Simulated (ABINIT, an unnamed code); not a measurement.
An ABINIT input for a self-consistent single point of CsI (P1, 2 atoms in the cell) (DFT, PBE, plane waves, PAW (JTH v2.0 PBE PAW)):

```
# CsI, JTH v2.0 PBE PAW
pp_dirpath "./"
pseudos "Cs.GGA_PBE-JTH.xml, I.GGA_PBE-JTH.xml"
acell 8.8159692139 8.8159692139 8.8159692139
rprim
         1.0000000000    0.0000000000    0.0000000000
         0.0000000000    1.0000000000    0.0000000000
         0.0000000000    0.0000000000    1.0000000000
natom 2
ntypat 2
znucl 55 53
typat 1 2
xcart
         8.7968561926    8.7835881589    8.8133420550
         4.4270976282    4.4403656619    4.4106117658
ecut 21 Ha
pawecutdg 42 Ha
pawxcdev 0
ixc 11
occopt 3
tsmear 0.00183747
nband 13
kptopt 1
ngkpt 5 5 5
nshiftk 1
shiftk 0 0 0
nstep 80
tolvrs 1.0e-11
prtwf 0
prtden 0
prtvol 1
enunit 2
```

Task: Translate this input to the unnamed code.

Result: This is the input that was run; spellings and numerical settings could be chosen otherwise.

Unnamed-code input:
```yaml
crystal:
  lattice:
    - [4.665210, 0.000000, 0.000000]
    - [0.000000, 4.665210, 0.000000]
    - [0.000000, 0.000000, 4.665210]
  atoms:
    - { symbol: Cs, position: [-0.002168, -0.003673, -0.000298] }
    - { symbol: I, position: [0.502168, 0.503673, 0.500298] }
kpoints:
  mp_grid:
    grid: [5, 5, 5]
hamiltonian:
  xc: pbe
  pseudopotentials:
    kind: paw
scf:
  occupations:
    method: fermi_dirac
    width: 0.05
output:
  forces: true
  eigenvalues: true
  stress: true
```

Basis, cutoffs, solver keys and any potentials are the target program's own. This input uses DFT, PBE, plane waves, default PAW files.

The starting cell comes from a database of computed structures (which also holds hypothetical and non-ambient phases and stackings), without a prior relaxation at this level. Its atoms were displaced at random from the sites of space group no. 221.
